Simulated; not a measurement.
Start from CdGa2Te4 (space group I-4, No. 82).

```
CELL_PARAMETERS angstrom
     -3.05243     3.05243     5.89397
      3.05243    -3.05243     5.89397
      3.05243     3.05243    -5.89397
ATOMIC_POSITIONS crystal
  Cd 0.00000 0.00000 0.00000
  Ga 0.75000 0.25000 0.50000
  Ga 0.50000 0.50000 0.00000
  Te 0.38648 0.41911 0.52605
  Te 0.58089 0.10694 0.96737
  Te 0.89306 0.86043 0.47395
  Te 0.13957 0.61352 0.03263
```

Cartesian axes are those of the cell as printed.

Computed with plane-wave PAW DFT at the PBEsol level (unnamed code 420 eV), no SOC.

The change: uniaxial strain ε_xx = −3.00 %, all other strain components held at zero, atoms relaxed at fixed cell.

Q: Predict the stress tensor and what it implies for the stiffness.

A: Stress of the strained cell less that of the base (GPa, compression positive):
```
   1.43   -0.01    0.00
  -0.01    0.64    0.00
   0.00    0.00    0.88
```

Then −Δσ_ii/ε with ε = -0.0300 gives secant stiffness values (nonlinear terms included at this strain): C11 ≈ 48 GPa, C12 ≈ 21 GPa and C13 ≈ 29 GPa.

As a check, the harmonic strain energy −½ V₀ Δσ:ε is 4.2 meV/atom; the computed energy rise is 4.1 meV/atom.

Stability against distortions was not tested.
